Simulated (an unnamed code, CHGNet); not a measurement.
## How the lattice constant a of Al₄C₃ (R-3m, No. 166) moves with the method

No measured value is used here.

| level (code) | value (Å) |
|---|---|
| CHGNet-r²SCAN (CHGNet) | … |
| LDA (unnamed code) | 3.312 |
| PBE (unnamed code) | … |
| PBE-D3(BJ) (unnamed code) | 3.328 |
| r²SCAN (unnamed code) | … |
| r²SCAN-D4 (unnamed code) | 3.329 |
| r²SCAN+rVV10 (unnamed code) | 3.334 |
| PBE0 (unnamed code) | 3.331 |
| Hartree–Fock (unnamed code) | 3.343 |

Problem. Fill in the missing entries.

Solution. 
- CHGNet-r²SCAN (CHGNet), value (Å): 3.324
- PBE (unnamed code), value (Å): 3.355
- r²SCAN (unnamed code), value (Å): 3.337

Cutoffs and k meshes differ between the levels. The unnamed code's density-functional and Hartree–Fock values are scalar-relativistic unless marked +SOC, with PAW data made under PBE.

Machine-learned potentials (CHGNet-r²SCAN) are trained on DFT data, which may include these solids.
